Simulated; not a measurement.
Consider CsPbCl3 in the cubic perovskite structure (space group Pm-3m, No. 221; a = 5.5209 Å). Axes: x, y, z lie along the cube axes.

Method: LDA, spin-orbit coupling left out.

Base values:

The valley order is R along ⟨111⟩ 1.53 eV; Γ 2.75 eV. The pressure is 0.00 GPa and the hole mass comes out as 0.14 mₑ (at R).

It is then changed as follows: tensor shear ε_xy = +1.33 % (engineering shear γ = 0.0266); the atoms relax in the strained cell.

Problem. Predict the new valley order, pressure, hole mass and energy relative to the base.

Solution. The valley order (the lowest conduction-band minima on the path, energy above the VBM, named in the base's zone) goes from R along ⟨111⟩ 1.53 eV; Γ 2.75 eV to R along [111] 1.47 eV; Γ 2.75 eV; the pressure (mean of the normal stresses, compression positive) remains 0.00 GPa; the hole mass stays 0.14 mₑ (at R); the energy increases by 0.3 meV/atom.

Spin-orbit coupling, missing from the scalar runs, can matter with Pb. The levels and masses belong to the bands next to the band gap. Effective masses come from finite differences of ±0.01 Å⁻¹. No phonon test of stability was made. Many cubic perovskites are stable only at high temperature; tilts and polar distortions were not tested. This is not the structure that CsPbCl3 has at room temperature and ambient pressure.
